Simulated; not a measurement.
Take ZrC in the rock salt structure (space group Fm-3m, No. 225; a = 4.709 Å; relaxed with 0.1 eV smearing) as the base. Axes: x, y, z lie along the cube axes.

Computed with PBE (PAW; 420 eV plane waves; without spin-orbit coupling).

Base values:

The shortest interatomic distance is 2.354 Å.

One thing is altered: tensile biaxial strain of 3.00 % in the plane normal to [001], as in epitaxy on a mismatched substrate; the out-of-plane cell vector and the atoms relax.

### Question
Predict the new shortest interatomic distance, energy relative to the base, in-plane stress and ratio −ε⊥/ε∥.

### Answer
The shortest interatomic distance decreases by 0.030 Å (2.354 Å → 2.324 Å); the energy goes up by 34 meV/atom; the mean in-plane stress (compression positive) comes out as -13.0 GPa; the ratio −ε⊥/ε∥ is 0.43.

Stability against distortions was not tested. The final runs are not spin-polarised.
